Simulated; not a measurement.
Functionals compared on H on the 1x1 (10-10) surface of wurtzite ZnO (cut with top plane O + Zn), one in a 2x1 cell, started at the site 'top O', in the program (plane waves, PAW). The structure was relaxed with PBE; the other rows are single points on it, each with its references at the same level. Cutoff 420 eV (500 eV for r2SCAN). The points keep PBE's geometry, so the relaxation of a polaron and the settling of charge on one site are left out.

Slab: 33 atoms, 9.4 Å thick at the start under the adsorbate (thin: gaps and levels are the slab's own); k 3x4x1, smearing 0.01 eV, dipole-corrected; 16 atoms held, the rest relaxed; held to the start's symmetry, so lower structures may exist; spin-polarised, no spin-orbit, no U, no dispersion correction. The starting moment vanished. At the end it is bonded to O. In PBE it is, or lies within 0.03 eV of, the lowest of the starts that converged. These notes are the PBE run's. r2SCAN: The program's check for a lower electronic state was not made. Adsorption energies are against ½ H2(g). A negative adsorption energy means that the adsorbate is more stable on the surface than in its reference.

| functional | adsorption energy (eV) | magnetic moment of the cell (μB) | rough cost of the single point |
|---|---|---|---|
| PBE | -0.01 | 0.00 | – |
| RPBE | (withheld) | 0.00 | around 6 core-minutes (rough) |
| r2SCAN | 0.21 | 0.00 | very roughly 12 core-minutes |

**Question.** Some entries are withheld; supply them.

**Answer.** 
- RPBE, adsorption energy (eV): 0.12

The program is a quantum-chemistry and plane-wave code.
